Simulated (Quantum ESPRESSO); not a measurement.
A user runs Quantum ESPRESSO on Ga2O3 (C2/m, 10 atoms in the cell) and asks whether the run is sound. The aim is a self-consistent single point with DFT, PBE, plane waves, PseudoDojo standard norm-conserving (PBE) pseudopotentials.

Cell that was meant: a = 6.1803 Å, b = 6.1803 Å, c = 5.6830 Å, α = 103.35°, β = 103.35°, γ = 27.87°.

Part of the input:

```fortran
/
&SYSTEM
   ibrav = 0,
   nat = 9,
   ntyp = 2,
   ecutwfc = 85,
   occupations = 'fixed',
```

Log, with long lists cut:

```
     Message from routine setup:
     using ibrav=0 with symmetry is DISCOURAGED, use correct ibrav instead
     G-vector sticks info
   [... lines left out ...]

     number of k points=    24
                       cart. coord. in units 2pi/alat
        k(    1) = (   0.1030333   0.0000000   0.2118498), wk =   0.0533333
        k(    2) = (   0.1030333   0.0000000  -0.5345919), wk =   0.0533333
        k(    3) = (   0.1030333   0.0000000  -0.1613711), wk =   0.0533333
   [... 21 lines left out ...]

     Dense  grid:    70499 G-vectors     FFT dimensions: (  72,  72,  64)

     Initial potential from superposition of free atoms

     starting charge      81.9893, renormalised to      82.0000
     Self-consistent Calculation

     iteration #  1     ecut=    85.00 Ry     beta= 0.70

---- Real-time Memory Report at c_bands before calling an iterative solver
           265 MiB given to the printing process from OS
           228 MiB allocation reported by mallinfo(arena+hblkhd)
------------------

     total energy              =    -776.37436436 Ry
     estimated scf accuracy    <       2.04641104 Ry

     iteration #  2     ecut=    85.00 Ry     beta= 0.70

---- Real-time Memory Report at c_bands before calling an iterative solver
   [... lines left out ...]

---- Real-time Memory Report at c_bands before calling an iterative solver
           320 MiB given to the printing process from OS
           267 MiB allocation reported by mallinfo(arena+hblkhd)
------------------

     total energy              =    -777.32460616 Ry
     estimated scf accuracy    <          1.2E-10 Ry

     iteration # 15     ecut=    85.00 Ry     beta= 0.70

---- Real-time Memory Report at c_bands before calling an iterative solver
           321 MiB given to the printing process from OS
           267 MiB allocation reported by mallinfo(arena+hblkhd)
------------------
     End of self-consistent calculation

     highest occupied, lowest unoccupied level (ev):    11.9772   12.1843

!    total energy              =    -777.32460616 Ry
     estimated scf accuracy    <          2.8E-12 Ry

     convergence has been achieved in  15 iterations

     Forces acting on atoms (cartesian axes, Ry/au):

     atom    1 type  1   force =    -0.00782163    0.00000000    0.06943492
     atom    2 type  1   force =    -0.00397867    0.00000000   -0.00487018
     atom    3 type  1   force =    -0.03374192    0.00000000   -0.12281776
     atom    4 type  1   force =     0.00205523    0.00000000    0.00423733
     atom    5 type  2   force =     0.00013353    0.00000000   -0.00846378
   [... lines left out ...]

     Total force =     0.158789     Total SCF correction =     0.000006

          total   stress  (Ry/bohr**3)                   (kbar)     P=      200.10
   0.00173125   0.00000000  -0.00000626          254.68        0.00       -0.92
   0.00000000   0.00143734   0.00000000            0.00      211.44        0.00
  -0.00000626   0.00000000   0.00091224           -0.92        0.00      134.19

   JOB DONE.
```

Task: Can these results be used? Check the input.

Result: The run is not sound. The fault is an atom count that does not match the list of atoms. The program trusts the stated count: too many runs off the end of the list, too few drops the atoms left over at the end, here the last O, with only a warning. To fix it, make the count match the list. The run converged in 15 iterations without an error; against the sound input the pressure goes from 23.56 to 20.01 GPa, the largest force goes from 0.560 to 3.275 eV/Å and the gap on the mesh goes from 3.484 to 0.207 eV. The full log also holds: “Warning: card O     0.835500000    0.835500000    0.890850000 ignored”.

The sound input it was made from differs as follows (other fixes are possible):
```diff
-   nat = 9,
+   nat = 10,
```

With that input, the run converged in 15 iterations: free energy E − TS -11028.2630 eV; top of the valence band (on the code's own zero) 9.92 eV; gap on the k-point mesh 3.48 eV; pressure 23.56 GPa; largest force (vector length) 0.560 eV/Å (DFT, PBE, plane waves, PseudoDojo standard norm-conserving (PBE) pseudopotentials).

On the sound input: the starting cell comes from a database of computed structures (which also holds hypothetical and non-ambient phases and stackings), without a prior relaxation at this level. Its lattice was rescaled by a random factor within 2.5 % of one. With a pressure of about 24 GPa the cell is away from its equilibrium volume at this level. The shifted mesh does not hold Γ, so a gap read on it misses any band edge there.
